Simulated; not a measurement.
# Variants of one calculation on a (111) slab of CsCl (cut from a parent of space group no. 221; 6 atoms in the cell)

```
CsCl
1.0
    5.86008     0.00000     0.00000
    2.93004     5.07498     0.00000
    0.00000     0.00000    21.98090
Cs Cl
3 3
Direct
  0.96503   0.64278   0.41445
  0.65463   0.28760   0.52980
  0.32271   0.96827   0.63535
  0.64039   0.30164   0.36728
  0.30413   0.99723   0.47133
  0.95522   0.63141   0.58179
```

Base run A: PBEsol, PAW files made with PBE, self-consistent single point.

Its settings: basis.ecutwfc = 420 eV; kpoints.mp_grid.grid = 5 5 1; hamiltonian.xc = pbesol; hamiltonian.pseudopotentials = {kind: paw} (the program's default PAW files); scf.occupations.method = methfessel_paxton; scf.occupations.width = 0.05 eV.

The starting cell comes from a database of computed structures (which also holds hypothetical and non-ambient phases and stackings), without a prior relaxation at this level. The slab is cut from that crystal, and its faces are unrelaxed. Its atoms were displaced at random. Spin polarisation is off, though cut faces can carry moments; a gap of a slab can lie between surface states. The two faces of this cut differ, and no dipole correction was used. In the base run, forces exceed 1 eV/Å.

ΔF is the free energy per atom less that of run A. A dash stands where there is no value to compare (another energy zero or no entropy term, no result, no spin, no clean gap, or a mesh too coarse for one). Absolute energies have different zeros for different potentials, functionals, Hubbard and dispersion terms and are not compared across them.

Run A gave: largest force (eV/Å) 1.191; gap on the mesh (eV) 0.472; k-points 13; valence electrons 48.

Runs:
- B: scf.convergence.dr2_threshold: default (1e-07 eV) → 0.001 eV
- C: hamiltonian.dispersion: default → d4 [PBEsol-D4]
- D: kpoints.mp_grid.grid: 5 5 1 → 3 3 1
- E: kpoints.mp_grid.grid: 5 5 1 → 2 2 1
- F: scf.occupations.method: methfessel_paxton → fixed; scf.occupations.width: 0.05 eV → default
- G: 2 x 1 x 1 supercell, mesh divided and rounded up; kpoints.mp_grid.grid: 5 5 1 → 3 5 1
- H: scf.mixing.preconditioner: default (the program chose Resta) → kerker; scf.mixing.q_tf: default → 0.2
- I: scf.mixing.algorithm: default (the program chose MSR1) → broyden; scf.mixing.beta: default → 0.1
- J: scf.mixing.algorithm: default (the program chose MSR1) → anderson; scf.mixing.ndim: default → 20

Problem. What does run E change against A?

Solution. The free energy goes up by 2.8 meV/atom, the largest force moves little (1.191 to 1.183 eV/Å) and the gap on the mesh goes from 0.472 to 0.523 eV.

Problem. What does run B change against A?

Solution. The free energy stays essentially unchanged (within 1 meV/atom), the largest force moves little (1.191 to 1.193 eV/Å) and the gap on the mesh goes from 0.472 to 0.458 eV.

```csv
run,ΔF (meV/atom),largest force (eV/Å),gap on the mesh (eV),k-points,valence electrons
A,0.00,1.191,0.472,13,48
B,0.01,1.193,0.458,13,48
C,–,1.196,0.472,13,48
D,0.03,1.190,0.473,5,48
E,2.8,1.183,0.523,4,48
F,0.00,1.191,0.471,13,48
G,0.00,1.191,0.471,8,96
H,0.00,1.191,0.472,13,48
I,0.00,1.191,0.472,13,48
J,0.00,1.191,0.472,13,48
```

Keys are those of the program.
